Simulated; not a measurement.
A calculation on TiO₂ (rutile, P4₂/mnm, No. 136; run in a doubled cell of 12 atoms, with a and c given for the usual 6-atom cell; start mp-1041565) returned lattice constant a 4.548 Å, lattice parameter c 2.917 Å, cohesive energy 8.09 eV/atom, band gap 1.86 eV.

Problem. Which level of theory produced these numbers?
A. LDA
B. PBEsol
C. r²SCAN+rVV10
D. r²SCAN

Solution. A, LDA

The others give: PBEsol 4.591 Å, 2.939 Å, 7.32 eV/atom, 1.87 eV; r²SCAN+rVV10 4.584 Å, 2.951 Å, 6.91 eV/atom, 2.22 eV; r²SCAN 4.597 Å, 2.954 Å, 6.77 eV/atom, 2.22 eV.

Unless a cell is named, each level is at its own relaxed cell (LDA 10.06, PBEsol 10.33, r²SCAN 10.40, r²SCAN+rVV10 10.34 Å³/atom).

Density-functional gaps are differences of (generalised) Kohn–Sham levels.

Caveats: the relaxation could not lower the start's symmetry, so the cell can be a saddle point above a distorted one (PBEsol, r²SCAN+rVV10, r²SCAN, LDA). The program's density-functional and Hartree–Fock values are scalar-relativistic unless marked +SOC, with PAW data made under PBE.

A start named mp-… is a Materials Project structure, which need not be a measured phase.
